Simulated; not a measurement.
Band offsets of KF less LiBr at a (001) junction, both in the rock salt type on the lattice of BaO, plain interfaces, from a 6/6 superlattice relaxed at PBE. Every level ran on that geometry; hybrids on coarser meshes.

Levels used, each named beside its values: PBE (plane waves to 420 eV, PAW); HSE06 (plane waves to 420 eV, PAW). Geometries and values that name no level are of the first. Spin–orbit coupling is left out; PBE gaps are too small against experiment. Its k-point mesh 6×6×1, Fermi–Dirac width 0.01 eV. HSE06 ran on meshes of its own (5×5×4, 4×4×1); its edges and gaps are taken over the mesh and over extra points off it, mostly where PBE has its edges.

```csv
level,valence offset (eV),conduction offset (eV),alignment
PBE,-0.61,+0.27,type I
"HSE06 edges, PBE line-up",?,?,?
HSE06,?,?,–
```

Some entries are withheld; supply them.


- HSE06 edges, PBE line-up, valence offset (eV): -1.35
- HSE06 edges, PBE line-up, conduction offset (eV): +0.28
- HSE06 edges, PBE line-up, alignment: type I
- HSE06, valence offset (eV): -1.30
- HSE06, conduction offset (eV): +0.33

Against the last row, PBE's valence offset differs by +0.69 eV and its conduction offset by -0.06 eV (PBE less that row).
